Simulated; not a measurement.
Consider Y in the hcp (Mg type) structure (space group P6_3/mmc, No. 194; relaxed with 0.1 eV smearing).

```
Y
1.0
    3.65235     0.00000     0.00000
   -1.82617     3.16303     0.00000
    0.00000     0.00000     5.70294
Y
2
Direct
  0.66667   0.33333   0.75000
  0.33333   0.66667   0.25000
```

Cartesian axes are those of the cell as printed.

All numbers come from PBE, no spin-orbit coupling.

For the base:

The pressure comes out as 0.0 GPa.

One thing is altered: a pure shear with ε_xz = ε_zx = 0.0114; the atoms relax in the strained cell.

Question: What does the calculation give for the pressure and energy relative to the base after the change?

Answer: The pressure (mean of the normal stresses, compression positive) is still 0.0 GPa; the energy grows by 1.3 meV/atom.

No phonon test of stability was made. All final runs are without spin polarisation.
